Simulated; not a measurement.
The parent structure is MoSe2 (space group P6_3/mmc, No. 194; a = 3.3054 Å, c = 13.0957 Å; layered, stacked along the Cartesian z axis).

Computed with an electronic-structure code, r2SCAN+rVV10, PAW, cutoff 500 eV, no spin-orbit coupling.

Before the change:

* **Gap between the host's bands**: 0.99 eV
* **Gap character**: indirect, Γ → k = (0.188, 0.188, 0) in the run's primitive reciprocal basis

It is then changed as follows: 0.620 electrons added to each cell, a density of 5.0×10^21 cm⁻³, with a uniform compensating background at fixed cell and a 300 K Fermi–Dirac width.

What happens to the gap between the host's bands?

The gap between the host's bands decreases by 0.04 eV (0.99 eV → 0.95 eV).

How does this affect the Fermi level from band edge?

The Fermi level relative to the doped band's edge (positive inside the band; to 0.05 eV) amounts to +0.40 eV.

Estimate the effect on the largest internal atomic displacement.

The largest internal atomic displacement is 0.016 Å.

Predict the new gap character.

The gap character stays indirect, Γ → k = (0.188, 0.188, 0) in the run's primitive reciprocal basis.

Carriers are added with a uniform compensating background; total energy and stress of such cells depend on the potential's zero and are not compared; many-body gap narrowing is missing at this level. Whether these cells are dynamically stable was not tested.
